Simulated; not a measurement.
A geometry from early in the relaxation of the (111) surface of fcc Cu, p(2x2), one Cu site of the top plane empty (bottom of the slab: a bare face, its two planes held).

```yaml
crystal:
  lattice:
    - [5.13360, 0.00000, 0.00000]
    - [-2.56680, 4.44582, 0.00000]
    - [0.00000, 0.00000, 26.50000]
  atoms:
    - { symbol: Cu, position: [0.16667, 0.83333, 0.30228] }
    - { symbol: Cu, position: [0.16667, 0.33333, 0.30228] }
    - { symbol: Cu, position: [0.66667, 0.83333, 0.30228] }
    - { symbol: Cu, position: [0.66667, 0.33333, 0.30228] }
    - { symbol: Cu, position: [0.33333, 0.66667, 0.38137] }
    - { symbol: Cu, position: [0.33333, 0.16667, 0.38137] }
    - { symbol: Cu, position: [0.83333, 0.66667, 0.38137] }
    - { symbol: Cu, position: [0.83333, 0.16667, 0.38137] }
    - { symbol: Cu, position: [0.50000, 0.50000, 0.46046] }
    - { symbol: Cu, position: [0.50000, 0.00000, 0.46046] }
    - { symbol: Cu, position: [0.00000, 0.50000, 0.46046] }
    - { symbol: Cu, position: [0.00000, 0.00000, 0.46046] }
    - { symbol: Cu, position: [0.66667, 0.33333, 0.53954] }
    - { symbol: Cu, position: [0.66667, 0.83333, 0.53954] }
    - { symbol: Cu, position: [0.16667, 0.33333, 0.53954] }
    - { symbol: Cu, position: [0.16667, 0.83333, 0.53954] }
    - { symbol: Cu, position: [0.83333, 0.16667, 0.61863] }
    - { symbol: Cu, position: [0.83333, 0.66667, 0.61863] }
    - { symbol: Cu, position: [0.33333, 0.16667, 0.61863] }
    - { symbol: Cu, position: [0.33333, 0.66667, 0.61863] }
    - { symbol: Cu, position: [0.00000, 0.50000, 0.69772] }
    - { symbol: Cu, position: [0.50000, 0.00000, 0.69772] }
    - { symbol: Cu, position: [0.50000, 0.50000, 0.69772] }
```

Set-up: 23 atoms, 10.5 Å thick at the start with caps and adatoms (thin: gaps and levels are the slab's own); mesh 9x9x1; 0.1 eV smearing; dipole correction on; one frame; symmetry of the start imposed; no spin, no spin-orbit, no U.

### Question
Which of the free atoms feel forces over three tenths of the largest in PBE, and what are they? Held atoms (counted from 1): 1, 2, 3, 4, 5, 6, 7, 8.

### Answer


```json
[
 {"atom": "Cu21", "Fx (eV/Å)": "0.00", "Fy": "0.00", "Fz": "-0.34"},
 {"atom": "Cu22", "Fx (eV/Å)": "0.00", "Fy": "0.00", "Fz": "-0.34"},
 {"atom": "Cu23", "Fx (eV/Å)": "0.00", "Fy": "0.00", "Fz": "-0.34"},
 {"atom": "Cu20", "Fx (eV/Å)": "0.00", "Fy": "0.00", "Fz": "0.28"},
 {"atom": "Cu17", "Fx (eV/Å)": "0.05", "Fy": "-0.03", "Fz": "0.19"},
 {"atom": "Cu18", "Fx (eV/Å)": "0.00", "Fy": "0.06", "Fz": "0.19"},
 {"atom": "Cu19", "Fx (eV/Å)": "-0.05", "Fy": "-0.03", "Fz": "0.19"}
]
```
